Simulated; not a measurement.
CaO under load (space group R-3m), the program with r2SCAN, rigid bands. Condition of this run: biaxial stress in (111) of 6.6 GPa (compression positive) (the target of the relaxation). Band gap 4.12 eV, N_c = 3.70e19 cm⁻³ and N_v = 9.22e19 cm⁻³ at 300 K, conductivity masses of 0.555 mₑ (electrons) and 1.35 mₑ (holes). Take k_BT = 0.02585 eV.

Task: Find the intrinsic carrier density and the intrinsic Fermi level.

Result: n_i = √(N_c N_v) exp(−E_g/2k_BT) = 5.84e19 × exp(−79.68) = 1.4e-15 cm⁻³. The level lies (k_BT/2) ln(N_v/N_c) = 12 meV from mid-gap (positive towards the conduction band). Each 0.1 eV added to the gap lowers n_i by a factor of 6.9.

Task: What thermal injection velocity √(2k_BT/πm) limits a ballistic channel?

Result: 7.22e6 cm/s for electrons and 4.63e6 cm/s for holes, a ratio of √(m_h/m_e) = 1.56, for dilute carriers.

Task: A film of it is 2 nm thick. Estimate the confinement energies in an infinite well.

Result: ħ²π²/(2m t²) = 0.376 eV·nm²/(m/mₑ × t²) gives 169 meV for electrons and 69.6 meV for holes, so the gap would widen to about 4.36 eV. Finite barriers and nonparabolic bands lower this, and with several valleys or bands the heaviest mass along the normal sets the lowest level, not this average.

Rigid bands with the computed gap; masses take one relaxation time for all states. Spin-orbit coupling is left out; where it splits the top of the valence band, N_v and the p-type Seebeck coefficient come out somewhat high without it. Geometry: cell and atoms relaxed with PBEsol.
